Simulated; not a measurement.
Start from GaSb in the zinc blende structure (space group F-43m, No. 216; a = 6.2141 Å). Axes: x, y, z lie along the cube axes.

Perturbation: tensile biaxial strain of 2.37 % in the plane normal to [111], as in epitaxy on a mismatched substrate; the out-of-plane cell vector and the atoms relax.

Levels (PAW, earlier PAW set): PBE (420 eV, no SOC); r2SCAN (500 eV, no spin-orbit coupling).

The geometry is relaxed with PBE.

* **PBE pressure**: -1.5 GPa
* **PBE band gap**: zero
* **PBE gap character**: absent

Problem. What does r2SCAN give at this geometry for the pressure, band gap and gap character?

Solution. The pressure decreases by 1.86 GPa, from -1.5 GPa to -3.3 GPa; the band gap becomes 0.08 eV (PBE: zero); the gap character becomes indirect, Γ–S₀ (7 % along) → Γ (PBE: absent).

Single points use the geometry relaxed with PBE. Their cutoffs differ, which shifts pressures a little. Spin-orbit coupling, missing from the scalar runs, can matter with Sb. Whether these cells are dynamically stable was not tested. The final runs are not spin-polarised. A zero or small gap of GaSb can be the functional's error rather than a property of the material. k-point labels follow each cell's own Brillouin zone.
